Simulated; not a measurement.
This concerns the energy of one form of P2O5 over another. The value is E(A) − E(B), in meV per atom.

A: P2O5 (Pnma), 28 atoms in the cell. Conventional cell: a = 9.2908 Å, b = 4.9345 Å, c = 7.2106 Å, α = β = γ = 90.00°.

B: P2O5 (Fdd2), 14 atoms in the cell.
```yaml
crystal:
  lattice:
    - [4.10063, 0.00000, 2.64240]
    - [-4.10063, 0.00000, 2.64240]
    - [0.00000, -8.22796, -2.64240]
  atoms:
    - { symbol: P, position: [0.59757, 0.75878, 0.15026] }
    - { symbol: P, position: [0.60851, 0.44730, 0.84974] }
    - { symbol: P, position: [0.00878, 0.34757, 0.65026] }
    - { symbol: P, position: [0.69730, 0.35851, 0.34974] }
    - { symbol: O, position: [0.25873, 0.58705, 0.11223] }
    - { symbol: O, position: [0.47482, 0.14650, 0.88777] }
    - { symbol: O, position: [0.83705, 0.00873, 0.61223] }
    - { symbol: O, position: [0.39650, 0.22482, 0.38777] }
    - { symbol: O, position: [0.00124, 0.50124, 0.50000] }
    - { symbol: O, position: [0.75124, 0.75124, 0.00000] }
    - { symbol: O, position: [0.78960, 0.65067, 0.27516] }
    - { symbol: O, position: [0.37551, 0.51444, 0.72484] }
    - { symbol: O, position: [0.90067, 0.53960, 0.77516] }
    - { symbol: O, position: [0.76444, 0.12551, 0.22484] }
```

Method: PAW, neutral cells at 0 K with nuclei at rest, on structures from PBE+D3(BJ). The program runs with its default PAW set. Other levels take these structures. HSE06 runs on coarser k-point meshes, mended by the PBE difference between the two meshes. The lattices are those relaxed with PBE+D3(BJ), so at other levels the solids can be strained, which adds to the spread. Larger cells are relaxed from a start prepared with the learned potential CHGNet, on a coarser mesh till forces fall under 0.03 eV/Å, which some starts already meet. A dispersion term (D3(BJ), or D4 for r2SCAN) was computed beside these levels and is taken off wherever the name lacks it.

Levels: PBE, PBE+D3(BJ), r2SCAN, r2SCAN+D4, HSE06, HSE06+D3(BJ).

Q: Do the levels agree on which is lower?

A: P2O5 (Fdd2) (B): PBE (10); too close to call: PBE+D3(BJ) (-4), HSE06 (2); P2O5 (Pnma) (A): r2SCAN (-7), r2SCAN+D4 (-12), HSE06+D3(BJ) (-11) (values in meV/atom; within 4 meV/atom of zero counts as too close to call). The levels shown span 22 meV/atom, from r2SCAN+D4 (-12) to PBE (10). They disagree on the sign.
